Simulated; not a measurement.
The parent structure is SnSe₂ in the CdI2 type structure (space group P-3m1, No. 164; a = 3.794 Å, c = 5.744 Å as relaxed with PBEsol-D3(BJ), which makes c clearly shorter than measured; layered, stacked along the Cartesian z axis).

Modification: the layers are restacked (two layers a cell, second shifted by a/√3 one way, start P-3m1; a/√3 is a third of the long diagonal of a hexagonal layer's cell, and shifts in brackets are in units of the in-plane vectors) and relaxed.

Levels (PAW): PBEsol-D3(BJ) (420 eV, without spin-orbit coupling); r2SCAN (500 eV, scalar-relativistic without spin-orbit coupling); HSE06 (420 eV, scalar-relativistic without spin-orbit coupling).

One geometry, relaxed with PBEsol-D3(BJ), under each level:

```
level          band gap
-------------  --------
PBEsol-D3(BJ)   0.21 eV
r2SCAN          0.50 eV
HSE06           0.83 eV
```

Single points use the geometry relaxed with PBEsol-D3(BJ). The hybrid gap comes from the SCF mesh plus the semilocal run's edge points and a few special points and is an upper bound. Symmetry held the sideways shift of the layers during the relaxation, with Se directly atop Se across every second gap between layers, so this hypothetical stacking need not be a minimum. No phonon test of stability was made. The final runs are not spin-polarised. The zero or small gap of SnSe2 can change with the level of theory.
